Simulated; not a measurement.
The parent structure is GaS in the beta-GaS type structure (space group P6_3/mmc, No. 194; a = 3.579 Å, c = 15.565 Å; layered, stacked along the Cartesian z axis).

Computed with plane-wave PAW DFT at the r2SCAN+rVV10 level (unnamed code 500 eV), scalar-relativistic without spin-orbit coupling.

Before the change:

| Property | Value |
|---|---|
| Pressure | 0.00 GPa |
| Valley order | M (1/2, 0, 0) 1.86 eV; K (1/3, 1/3, 0) 2.00 eV; Γ 2.24 eV |

Now apply this change: an isotropic linear strain of +3.50 %; the atoms relax in the strained cell.

Predict the new electron mass.

The electron mass comes out as 0.34 mₑ along c, 0.19 mₑ across (at Γ).

Predict the new pressure.

The pressure (mean of the normal stresses, compression positive) goes from zero to -3.48 GPa.

Predict the new energy relative to the base.

The energy goes up by 28 meV/atom.

Predict the new valley order.

The valley order (the lowest conduction-band minima on the path, energy above the VBM, named in the base's zone) changes from M (1/2, 0, 0) 1.86 eV; K (1/3, 1/3, 0) 2.00 eV; Γ 2.24 eV to Γ 1.66 eV; M (1/2, 0, 0) 1.93 eV; K (1/3, 1/3, 0) 2.39 eV.

The levels and masses belong to the bands next to the band gap. Masses are band curvatures over ±0.01 Å⁻¹ around the edge. Stability against distortions was not tested.
